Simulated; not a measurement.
Base system: SnSe$_{2}$ in the CdI2 type structure (space group P-3m1, No. 164; a = 3.840 Å, c = 6.006 Å; layered, stacked along the Cartesian z axis).

Structures relaxed with PBE-D3(BJ) (plane waves to 420 eV, PAW, no spin-orbit coupling).

Base:

Simulated powder pattern, Cu Kα1, λ = 1.54056 Å (kinematic, ideal powder, no thermal factors, no anomalous dispersion; the 10 strongest lines at most, above 2 %, up to 2θ = 90°):

```csv
2θ (°),I/Imax (%),hkl
14.74,30,(001)
30.70,100,(011)
40.44,53,(102)
47.30,33,(110)
53.37,16,(103)
57.46,16,(201)
63.94,13,(022)
77.52,14,(121)
81.27,12,(114)
83.26,13,(212)
```

The change: Pt takes the place of Sn on all its sites; the structure is relaxed again.

**Question.** Predict the new powder pattern.

**Answer.** 
Simulated powder pattern, Cu Kα1, λ = 1.54056 Å (kinematic, ideal powder, no thermal factors, no anomalous dispersion; the 10 strongest lines at most, above 2 %, up to 2θ = 90°):

```tsv
2θ (°)	d (Å)	I/Imax (%)	hkl
18.40	4.818	37	(001)
27.27	3.267	18	(100)
33.10	2.704	100	(011)
46.81	1.939	48	(102)
48.21	1.886	37	(110)
52.02	1.756	15	(111)
59.72	1.547	19	(201)
69.46	1.352	15	(022)
80.18	1.196	16	(121)
89.01	1.099	17	(212)
```

The indices refer to each structure's own conventional cell; one index is shown for lines that coincide.

No phonon test of stability was made. All final runs are without spin polarisation. PtSe2 keeps the parent's space group and the sixfold coordination of the metal, but its c axis is much shorter.

The program is a quantum-chemistry and plane-wave code.
